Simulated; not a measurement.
Migration barriers of interstitials in nitrides: PBE bands (plane waves to 420 eV, PAW, climbing-image NEB) beside r2SCAN single points (500 eV) at the PBE geometries. Forward barriers of single hops from the lowest site run, static nuclei, no finite-size correction. The rows are a random draw from the bands that converged and passed our checks of state and shape. Saddle orders were checked for a part of the study's bands only and are not shown. Charge states are imposed.

```tsv
Defect	Route	Hop (Å), direction in the unit cell	End over start, densest mesh run (eV)	Cell and PBE mesh	r2SCAN k-points	PBE (eV)	r2SCAN (eV)
interstitial B in zinc-blende BN, charge +3	B moves farthest	1.67 along (0.00, 0.00, -0.46)	0.00	64 sites, 2×2×2 shifted	same mesh	2.89	2.98
interstitial Cu in rock-salt TiN, charge 0	Cu moves farthest	2.12 along (0.00, 0.50, 0.00)	0.00	64 sites, 2×2×2 shifted	same mesh	1.35	1.36
interstitial Cu in zinc-blende BN, charge +1	Cu moves farthest	1.33 along (-0.26, -0.26, 0.00)	0.00	64 sites, 2×2×2 shifted	same mesh	0.16	?
interstitial B in zinc-blende BN, charge +3	B moves farthest	2.56 along (0.00, -0.50, -0.50)	0.00	64 sites, 2×2×2 shifted	same mesh	2.53	?
interstitial Ga in wurtzite GaN, charge +1	Ga moves farthest	2.78 along (-0.33, -0.16, 0.50)	0.00	72 sites, one k-point at (0.125, 0.250, 0.250)	same mesh	1.38	1.47
interstitial Ca in beta Si3N4, charge +2	Ca moves farthest	1.47 along (0.00, 0.00, -0.50)	0.00	84 sites, Γ	same mesh	0.17	0.17
interstitial Ga in wurtzite GaN, charge +1	Ga moves farthest	2.36 along (0.51, 0.27, -0.36)	0.00	72 sites, one k-point at (0.125, 0.250, 0.250)	same mesh	1.38	1.47
interstitial O in MoN (P-6m2), charge 0	O moves farthest	2.70 along (0.00, 0.02, 0.95)	0.00	54 sites, 2×2×2 shifted along c	same mesh	1.36	1.48
```

Problem. What belongs in the gaps?

Solution. 
- interstitial Cu in zinc-blende BN, charge +1, r2SCAN (eV): 0.20
- interstitial B in zinc-blende BN, charge +3, r2SCAN (eV): 2.77
